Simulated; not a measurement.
Start from Pt in the fcc (Cu type) structure (space group Fm-3m, No. 225; a = 3.940 Å).

The other end (x = 1) is Os in the fcc (Cu type) structure (space group Fm-3m, No. 225; a model cell): 14.07 Å³/atom, gap zero; this end may not be an ambient phase.

Method: r2SCAN, no spin-orbit coupling.

Before the change:

```
Item                Value
---------------  --------
Volume per atom  15.29 Å³
```

Modification: Os replaces 25.0 % of the Pt, ordered in a cell of 4 atoms (starting symmetry C2/m) and fully relaxed.

Starting cell:

```xyz
4
Lattice="0.0000 -1.9569 -1.9569 -1.9569 -1.9569 3.9138 -3.9138 1.9569 -1.9569" Properties=species:S:1:pos:R:3 pbc="T T T"
Pt     0.0000     0.0000     0.0000
Os    -3.9138    -1.9569     1.9569
Pt    -1.9569    -1.9569     0.0000
Pt    -3.9138     0.0000     0.0000
```

Question: What happens to the mixing energy?

Answer: The mixing energy amounts to +0.06 eV/atom (to 0.01 eV only: unlike meshes or grids).

Question: What happens to the volume per atom?

Answer: The volume per atom shrinks by 0.375 Å³ (15.29 Å³ → 14.92 Å³).

Each cell is one ordered arrangement of few atoms, which overstates ordering effects compared with a random alloy. No phonon test of stability was made. All final runs are without spin polarisation. This is not the structure that Os has at room temperature and ambient pressure.
